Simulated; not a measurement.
## Nb: 6 layers

The parent structure is Nb in the bcc (W type) structure (space group Im-3m, No. 229; a = 3.310 Å). Axes: x, y, z lie along the cube axes.

Perturbation: a free-standing slab of 6 layers (6 atoms, 1 a layer) is cut normal to [110], with 15 Å of vacuum and the in-plane cell held at bulk.

The values are results of PBE, PAW, 420 eV (spin-orbit coupling left out), earlier PAW set, not measurements. Settings: 17×17×1 k-points, 0.05 eV Fermi–Dirac smearing, for the changed cell.

- Layer's space group (with vacuum): Cmme (No. 67)
- Shortest interatomic distance: 2.784 Å (base 2.866 Å)
- Band gap: zero (base zero)
- Excess energy per area of both faces (slab less bulk energy over the cell's area: twice a surface energy): 4.2 J/m² (uncertain by up to 0.1 J/m²)
- Thickness between the outermost nuclei: 11.50 Å
- Change of the spacing d12 from its bulk value of 2.340 Å: -4.3 %

Final structure:

```xyz
6
Lattice="2.8662 0.0000 0.0000 -0.9554 2.7022 0.0000 0.0000 0.0000 26.7011" Properties=species:S:1:pos:R:3 pbc="T T T"
Nb     0.4777     0.6756     7.6025
Nb     1.4331     2.0267     9.8410
Nb     2.3885     3.3778    12.1905
Nb     3.3439     4.7289    14.5106
Nb     4.2993     6.0801    16.8601
Nb     5.2546     7.4312    19.0985
```

Cost of the whole job for the changed cell (relaxation, final SCF and bands): about 2.6 core-minutes (a rough figure).

Slab and bulk use different k-meshes, which limits the precision of the excess energy. Whether these cells are dynamically stable was not tested. The final runs are not spin-polarised.
